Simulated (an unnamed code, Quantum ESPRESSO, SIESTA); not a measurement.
## Code comparison for FePt (P1, 2 atoms in the cell)

Self-consistent single point, at a second geometry (atoms moved at random). First geometry:

```xyz
2
Lattice="2.7200 0.0000 0.0000 0.0000 2.7200 0.0000 0.0000 0.0000 3.7100" Properties=species:S:1:pos:R:3 pbc="T T T"
Fe     0.0000     0.0000     0.0000
Pt     1.3600     1.3600     1.8550
```
Moments meant for the start (each program seeds them in its own way; μB, in the order of the atoms Fe Pt): 3.0 0.0.

Second geometry:
```xyz
2
Lattice="2.7200 0.0000 0.0000 0.0000 2.7200 0.0000 0.0000 0.0000 3.7100" Properties=species:S:1:pos:R:3 pbc="T T T"
Fe     0.0091    -0.0136     0.0537
Pt     1.3509     1.3736     1.8013
```
Moments meant for the start (each program seeds them in its own way; μB, in the order of the atoms Fe Pt): 3.0 0.0.

Shared settings, as the unnamed code writes them: kpoints.mp_grid.grid = 9 9 7; scf.occupations.method = gaussian; scf.occupations.width = 0.1 eV. Potentials and cutoffs stand in the table.

| code | model | ΔF from the first geometry (meV/atom) | pressure (GPa) | largest force (eV/Å) | size of the net moment (μB/atom) | cutoff |
|---|---|---|---|---|---|---|
| Quantum ESPRESSO | PBE, PSlibrary ultrasoft (PBE) pseudopotentials | 29.2 | 7.16 | 1.059 | 1.63 | 55 Ry |
| SIESTA | GGA PBE, numerical atomic orbitals DZP, PseudoDojo PBE standard norm-conserving potentials (rewritten from UPF to PSML) | 32.9 | 5.96 | 1.196 | 1.66 | grid 400 Ry |
| unnamed code | PBE, default PAW files | 28.4 | 5.81 | 1.029 | 1.62 | 420 eV |

On the unnamed code's run: spin-orbit coupling is off. The magnetic order is the one reached from the typed start; others were not searched systematically.

The spread over the programs that give each value: ΔF from the first geometry within 4.5 meV/atom; pressure within 1.35 GPa; largest force within 0.167 eV/Å; size of the net moment within 0.04 μB/atom.

SIESTA uses small atom-centred bases, whose incompleteness enters pressures, forces and empty levels differently from a plane-wave cutoff. The unnamed code's pressure is given at a fixed set of plane waves, as the other plane-wave codes print theirs; with its correction for the finite basis it is 5.90 GPa. In the force vectors, SIESTA (by 0.152) lies more than 0.08 eV/Å from the median of the plane-wave programs.

The starting cell has typed, rounded lattice constants, without a prior relaxation at this level. For this run, on top of that: atoms moved at random.

Keys are those of the unnamed code.
